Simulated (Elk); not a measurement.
```yaml
crystal:
  lattice:
    - [1.36315, -2.36104, 0.00000]
    - [1.36315, 2.36104, 0.00000]
    - [0.00000, 0.00000, 4.36805]
  atoms:
    - { symbol: Tc, position: [0.33333, 0.66667, 0.26145] }
    - { symbol: Tc, position: [0.66667, 0.33333, 0.75000] }
```

Computed with PBEsol, all-electron FP-LAPW, Elk's shipped species files, APW+lo basis with extra local orbitals run with Elk.

The set-up and first iterations of an Elk log for Tc (P-3m1, 2 atoms in the cell):

```
│ Elk code version 10.2.4 │

All units are atomic (Hartree, Bohr, etc.)

│ Ground-state run starting from atomic densities │

Lattice vectors :
   2.575980135      -4.461728473       0.000000000
   2.575980135       4.461728473       0.000000000
   0.000000000       0.000000000       8.254418199

Unit cell volume      :    189.7414042
Brillouin zone volume :    1.307306724

Muffin-tin inner radius fraction :   0.1000000000E-01

Nuclei treated as point charges

Species :    1 (Tc)
 parameters loaded from : Tc.in
 name : technetium
 nuclear charge    :   -43.00000000
 electronic charge :    43.00000000
 atomic mass :    178643.0715
 muffin-tin radius :    2.480514005
 number of radial points in muffin-tin :    597
 atomic positions (lattice), magnetic fields (Cartesian) :
   1 :   0.33333333  0.16666667  0.25572350    0.00000000  0.00000000  0.00000000
   2 :  -0.33333333 -0.16666667 -0.25572350    0.00000000  0.00000000  0.00000000

   [... lines left out ...]
 using average radius
Maximum |G+k| for APW functions       :    3.225138009
Maximum (1/2)|G+k|²                   :    5.200757590
Maximum |G| for potential and density :    14.00000000
 potential will be trimmed for |G| > 2 gkmax
Constant for pseudocharge density :    9
Radial integration step length :    4

G-vector grid sizes :     24    24    40
Number of G-vectors :     8869

Maximum angular momentum used for
 APW functions                      :    8
 outer part of muffin-tin           :    6
 inner part of muffin-tin           :    3

Total nuclear charge    :   -86.00000000
Total core charge       :    56.00000000
Total valence charge    :    30.00000000
Total excess charge     :    0.000000000
Total electronic charge :    86.00000000

Effective Wigner radius, rₛ :   0.8075913957

Number of empty states         :    8
Total number of valence states :   23
Total number of core states    :   56

Conduction state local-orbitals added automatically
Total number of local-orbitals :  166

Exchange-correlation functional :     22     0     0
 PBEsol, Phys. Rev. Lett. 100, 136406 (2008)
 gradient requirement :    1
 generalised gradient approximation (GGA)

Smearing type :    3
 Fermi-Dirac
Smearing width :   0.3674930000E-02
Effective electronic temperature (K) :    1160.451112

Mixing type :    3
 Broyden mixing, J. Phys. A: Math. Gen. 17, L317 (1984)

Kohn-Sham potential initialised from atomic data
│ Self-consistent loop started │
│ Loop number : 1 │
 total energy                :     -8566.98970903
│ Loop number : 2 │
 total energy                :     -8567.25051372
RMS change in Kohn-Sham potential (target) :   0.1172671073     (  0.3700000000E-15)
Absolute change in total energy (target)   :   0.2608046987     (  0.3700000000E-13)
│ Loop number : 3 │
 total energy                :     -8567.69724907
RMS change in Kohn-Sham potential (target) :   0.1105070864     (  0.3700000000E-15)
Absolute change in total energy (target)   :   0.5119365242     (  0.3700000000E-13)
│ Loop number : 4 │
 total energy                :     -8567.81167837
RMS change in Kohn-Sham potential (target) :   0.1051687665     (  0.3700000000E-15)
Absolute change in total energy (target)   :   0.2424134235     (  0.3700000000E-13)
│ Loop number : 5 │
 total energy                :     -8568.42606167
RMS change in Kohn-Sham potential (target) :   0.5611261012E-01 (  0.3700000000E-15)
Absolute change in total energy (target)   :   0.6749866541     (  0.3700000000E-13)
│ Loop number : 6 │
 total energy                :     -8568.87269364
RMS change in Kohn-Sham potential (target) :   0.1884655963E-01 (  0.3700000000E-15)
Absolute change in total energy (target)   :   0.6153786350     (  0.3700000000E-13)
│ Loop number : 7 │
 total energy                :     -8569.06143668
RMS change in Kohn-Sham potential (target) :   0.3997564242E-03 (  0.3700000000E-15)
   [... lines left out ...]
```

Problem. Will this run converge, and how will it end?

Solution. The run ended unconverged after 200 iterations. The targets, 3.7e-16 Ha for the potential and 3.7e-14 Ha for the total energy, lie below the rounding noise of double-precision arithmetic, so more iterations would not help. The total energy itself has settled to within its last printed digits and is usable at these settings. The log goes on:

```
Absolute change in total energy (target)   :   0.2834713086E-07 (  0.3700000000E-13)
│ Loop number : 134 │
 total energy                :     -8568.98797410
   [... lines left out ...]
RMS change in Kohn-Sham potential (target) :   0.2178721549E-08 (  0.3700000000E-15)
Absolute change in total energy (target)   :   0.7492053555E-07 (  0.3700000000E-13)
│ Loop number : 198 │
 total energy                :     -8568.98797409
RMS change in Kohn-Sham potential (target) :   0.2007978377E-08 (  0.3700000000E-15)
Absolute change in total energy (target)   :   0.3085006028E-07 (  0.3700000000E-13)
│ Loop number : 199 │
 total energy                :     -8568.98797409
RMS change in Kohn-Sham potential (target) :   0.2038056648E-08 (  0.3700000000E-15)
Absolute change in total energy (target)   :   0.5136826076E-08 (  0.3700000000E-13)
│ Loop number : 200 │
Reached self-consistent loops maximum

Energies :
 Fermi                       :     0.491608490481
 total energy                :     -8568.98797411

Density of states at Fermi energy :    64.49961003
 (states/Hartree/unit cell)

Estimated indirect band gap :   0.1221579860E-02
 from k-point     24 to k-point     18
Estimated direct band gap   :   0.8154326450E-02
 at k-point      2

Charges :
 core                        :    56.00000000
 valence                     :    30.00000000
 interstitial                :    2.809645976
 muffin-tins (core leakage)
  species :    1 (Tc)
   atom    1                 :    41.59517701     (  0.2790784102E-06)
   atom    2                 :    41.59517701     (  0.2790784102E-06)
 total in muffin-tins        :    83.19035402
 total calculated charge     :    86.00738839
 total charge                :    86.00000000
 error                       :   0.7388391162E-02

│ Self-consistent loop stopped │
```

Technetium is a metal: the "estimated band gap" lines only give spacings between levels at the k-points of the mesh, not a real gap.

The starting cell has typed, rounded lattice constants, without a prior relaxation at this level. Its lattice was rescaled by up to half a per cent. One atom was moved a little off its site on purpose. Values depend on the basis (sphere radii, cutoffs, local orbitals), which need not be converged.

The run was DFT, PBEsol, all-electron FP-LAPW, Elk's shipped species files, APW+lo basis with extra local orbitals. Main settings of its input:

| setting | value |
|---|---|
| xctype | 22 |
| rgkmax | 8 |
| stype | 3 |
| swidth | 0.00367493 Ha |
| ngridk | 7 7 4 |
| gmaxvr | 14 1/bohr |
| nxlo | 2 |
| lorbcnd | true |
| lmaxi | 3 |
| epspot | 3.7e-16 Ha |
| epsengy | 3.7e-14 Ha |
